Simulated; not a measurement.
Start from CdGeAs2 in the chalcopyrite structure (space group I-42d, No. 122; a = 5.942 Å, c = 11.312 Å). Axes: x, y, z lie along a, b, c of the conventional cell.

Calculations: PBEsol (PAW, no SOC).

Modification: the cell is compressed by 0.75 % along x with no lateral relaxation; the atoms relax in the strained cell.

Q: Predict the stress tensor and what it implies for the stiffness.

A: Stress of the strained cell less that of the base (GPa, compression positive):
```
   0.67    0.00    0.00
   0.00    0.37    0.00
   0.00    0.00    0.37
```

Then −Δσ_ii/ε with ε = -0.0075 gives relaxed-ion elastic constants: C11 ≈ 90 GPa, C12 ≈ 49 GPa and C13 ≈ 50 GPa.

No phonon test of stability was made.
